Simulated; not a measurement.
Start of a relaxation of (CdSe)3/(CdTe)15 zinc blende (111) superlattice on CdSe (CdSe held in this type, which need not be the stable form):

```xyz
36
Lattice="4.3813 0.0000 0.0000 -2.1906 3.7943 0.0000 0.0000 0.0000 70.4122" Properties=species:S:1:pos:R:3 pbc="T T T"
Cd     0.0000     0.0000     0.0000
Se     0.0000     0.0000     2.6829
Cd     0.0000     2.5295     3.5772
Se     0.0000     2.5295     6.2601
Cd     2.1906     1.2648     7.1544
Se     2.1906     1.2648     9.8373
Cd     0.0000     0.0000    10.7316
Te     0.0000     0.0000    13.7157
Cd     0.0000     2.5295    14.7103
Te     0.0000     2.5295    17.6944
Cd     2.1906     1.2648    18.6890
Te     2.1906     1.2648    21.6731
Cd     0.0000     0.0000    22.6677
Te     0.0000     0.0000    25.6518
Cd     0.0000     2.5295    26.6465
Te     0.0000     2.5295    29.6305
Cd     2.1906     1.2648    30.6252
Te     2.1906     1.2648    33.6092
Cd     0.0000     0.0000    34.6039
Te     0.0000     0.0000    37.5879
Cd     0.0000     2.5295    38.5826
Te     0.0000     2.5295    41.5666
Cd     2.1906     1.2648    42.5613
Te     2.1906     1.2648    45.5453
Cd     0.0000     0.0000    46.5400
Te     0.0000     0.0000    49.5240
Cd     0.0000     2.5295    50.5187
Te     0.0000     2.5295    53.5027
Cd     2.1906     1.2648    54.4974
Te     2.1906     1.2648    57.4814
Cd     0.0000     0.0000    58.4761
Te     0.0000     0.0000    61.4601
Cd     0.0000     2.5295    62.4548
Te     0.0000     2.5295    65.4388
Cd     2.1906     1.2648    66.4335
Te     2.1906     1.2648    69.4175
```

Computed with PBE (plane waves to 420 eV, PAW). Spin–orbit coupling is left out. Its k-point mesh 6×6×1, Fermi–Dirac width 0.01 eV.

Held fixed: cell quantities a, b, angles; free forces relaxed under 0.02 eV/Å.

Task: What does it relax into, and how much energy is released?

Result: The energy falls by 1.043 eV, and the end has space group P3m1, which the start had and the run cannot lower.

```xyz
36
Lattice="4.3813 0.0000 0.0000 -2.1906 3.7943 0.0000 0.0000 0.0000 70.9915" Properties=species:S:1:pos:R:3 pbc="T T T"
Cd     0.0000     0.0000     0.1117
Se     0.0000     0.0000     2.7737
Cd     0.0000     2.5295     3.6767
Se     0.0000     2.5295     6.3545
Cd     2.1906     1.2648     7.2574
Se     2.1906     1.2648     9.9353
Cd     0.0000     0.0000    10.8407
Te     0.0000     0.0000    13.6917
Cd     0.0000     2.5295    14.8768
Te     0.0000     2.5295    17.7076
Cd     2.1906     1.2648    18.8945
Te     2.1906     1.2648    21.7250
Cd     0.0000     0.0000    22.9129
Te     0.0000     0.0000    25.7425
Cd     0.0000     2.5295    26.9308
Te     0.0000     2.5295    29.7596
Cd     2.1906     1.2648    30.9482
Te     2.1906     1.2648    33.7764
Cd     0.0000     0.0000    34.9649
Te     0.0000     0.0000    37.7927
Cd     0.0000     2.5295    38.9812
Te     0.0000     2.5295    41.8088
Cd     2.1906     1.2648    42.9973
Te     2.1906     1.2648    45.8247
Cd     0.0000     0.0000    47.0131
Te     0.0000     0.0000    49.8405
Cd     0.0000     2.5295    51.0289
Te     0.0000     2.5295    53.8562
Cd     2.1906     1.2648    55.0446
Te     2.1906     1.2648    57.8720
Cd     0.0000     0.0000    59.0605
Te     0.0000     0.0000    61.8880
Cd     0.0000     2.5295    63.0766
Te     0.0000     2.5295    65.9044
Cd     2.1906     1.2648    67.0936
Te     2.1906     1.2648    69.9196
```
